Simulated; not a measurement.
# Migration barriers: interstitial B in diamond, charge state +1

Consider interstitial B in diamond, charge state +1. These are PBE, PAW (plane waves to 420 eV) values and carry that method's errors.

64-site cell at the relaxed PBE lattice, a 2×2×2 k-point mesh shifted by half a step, smearing 0.01 eV, spin-restricted, no finite-size correction. Energies are static. The host's phase is taken as given; its stability against other phases was not computed. The charge state is imposed; whether it is stable for some Fermi level was not computed. Sites that were not tried may lie lower.

Barriers: single points on a 3×3×3 k-point mesh shifted by half a step at the bands' geometries.

```tsv
Route	Start site over the lowest site run (eV)	Hop (Å)	Forward barrier (eV)	Backward barrier (eV)	Neighbours at the start	Neighbours at the saddle	Saddle order	Forward, on the band's own sampling (eV)
several atoms move together, B the farthest (a rearrangement that moves the defect's centre by under 1 Å)	0.11	0.93	0.61	0.61	C at 1.33, 2 C at 1.46, 4 C at 2.17 Å	2 C at 1.34, 2 C at 1.75, 4 C at 2.16 Å	first order	0.63
```

Paths come from climbing-image nudged elastic band runs.   A further band (several atoms move together, C the farthest (a rearrangement that moves the defect's centre by under 1 Å), 0.75 Å) gave 0.97 eV forward on its own sampling, 0.97 eV above the lowest site run, but another atom moves farther than the one meant, so it is not taken as a result. A further band (several atoms move together, C the farthest (a rearrangement that moves the defect's centre by under 1 Å), 1.68 Å) gave 1.43 eV forward on its own sampling, 1.43 eV above the lowest site run, but a shoulder points to a second hump between its images, so it is not taken as a result. A further band (several atoms move together, C the farthest (a rearrangement that moves the defect's centre by under 1 Å), 1.47 Å) gave 1.43 eV forward on its own sampling, 1.43 eV above the lowest site run, but a shoulder points to a second hump between its images, so it is not taken as a result.

The whole set of runs took very roughly 7 core-hours.
